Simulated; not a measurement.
Step by step: surface energy of the Ag(111) slab, the mean of its two faces

Subject: the surface energy of the Ag(111) slab, the mean of its two faces. Reaction: 8 Ag (fcc) → cell A.

A: a slab of Ag (fcc, Fm-3m) cut along (111), 8 atoms, hexagonal cell of 2.93 Å (7.4 Å²), symmetry P-3m1, 16.7 Å thick under 16 Å of vacuum, in-plane vectors held at the crystal's; planes from bottom to top: Ag × 8; all atoms within 0.5 Å of the crystal's sites, so no reconstruction; spin state with PBE: run without spin.

Method: PAW, neutral cells at 0 K with nuclei at rest, on structures from PBE. The program runs with its default PAW set. Other levels take these structures. The lattices are those relaxed with PBE, so at other levels the solids can be strained, which adds to the spread.

Total energies of the cells in eV, at zero smearing width. They compare only within one column; the weights balance every element.

| cell | atoms | weight | PBE+D3(BJ) | LDA |
|---|---|---|---|---|
| A: Ag(111) slab | 8 | +1 | -60727.72177 | -59663.60665 |
| Ag (fcc) | 1 | −8 | -7591.11707 | -7458.08283 |

PBE+D3(BJ): (-60727.72177) − 8 × (-7591.11707) = 1.2148 eV; dividing by 2 × 7.450 Å² and converting at 16.022 J/m² per eV/Å² gives 1.31 J/m².

LDA: (-59663.60665) − 8 × (-7458.08283) = 1.0560 eV; dividing by 2 × 7.450 Å² and converting at 16.022 J/m² per eV/Å² gives 1.14 J/m².
